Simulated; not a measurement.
The reference is Rh in the fcc (Cu type) structure (space group Fm-3m, No. 225; a = 3.8320 Å; relaxed with 0.1 eV smearing). Axes: x, y, z lie along the cube axes.

Level of theory: plane-wave PAW DFT at the PBE level (unnamed code 420 eV), scalar-relativistic without spin-orbit coupling.

Strains are applied to the cell and any free atomic positions relax; under biaxial strain the out-of-plane vector relaxes too.

One change was made to it. Results:

The energy increases by 23 meV/atom; the shortest interatomic distance drops by 5.64 pm, from 271.0 pm to 265.3 pm.

Question: What was done to the base?
(A) biaxial strain −1.25 %, plane normal [111], relaxed out of plane
(B) biaxial strain −2.08 %, plane normal [111], relaxed out of plane
(C) biaxial strain +0.83 %, plane normal [111], relaxed out of plane
(D) biaxial strain −2.50 %, plane normal [111], relaxed out of plane
(E) biaxial strain +2.08 %, plane normal [111], relaxed out of plane

Answer: B, biaxial strain −2.08 %, plane normal [111], relaxed out of plane. For comparison, the energy relative to the base in the other runs: biaxial strain +2.08 %, plane normal [111], relaxed out of plane gives +20 meV/atom; biaxial strain −1.25 %, plane normal [111], relaxed out of plane gives +8.1 meV/atom; biaxial strain −2.50 %, plane normal [111], relaxed out of plane gives +34 meV/atom; biaxial strain +0.83 %, plane normal [111], relaxed out of plane gives +3.3 meV/atom.

No phonon test of stability was made. The final runs are not spin-polarised. Rh lies near a magnetic instability that expansion can trigger; it was not tested.
